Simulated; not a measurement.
Results of PBE0 (plane waves, PAW) for SiS2 (I-42d, No. 122, 6 atoms in the cell; start mp-7583; a measured phase of this formula has another space group).

Run with plane-wave cutoff 500 eV, 6×6×6 k mesh, gaussian smearing 0.02 eV, scalar-relativistic PAW data made under PBE.

Cell (relaxed with r²SCAN):

S₂Si has the tetragonal space group I-42d (No. 122), Pearson symbol tI12. Cell: a = 5.5576 Å, b = 5.5576 Å, c = 8.6889 Å, α = 90.00°, β = 90.00°, γ = 90.00°. Si on 4a has 4 S at 2.138 Å (tetrahedral). S on 8d has 2 Si at 2.138 Å (bent). (Neighbours: up to the widest gap in distance over summed covalent radii, below 1.35, at either atom.)
(The calculation used a cell of 6 atoms; values per cell refer to that cell.)

**Question.** Give the computed band gap.

**Answer.** 
- band gap: 4.93 eV (on the SCF k mesh)

Note: cell and atoms aren't relaxed at this level (largest force component 0.09 eV/Å, pressure -0.2 GPa).

Computed values are for the static lattice.

Cost on a shared machine: about 5 core-minutes (a rough figure).

A start named mp-… is a Materials Project structure, which need not be a measured phase.
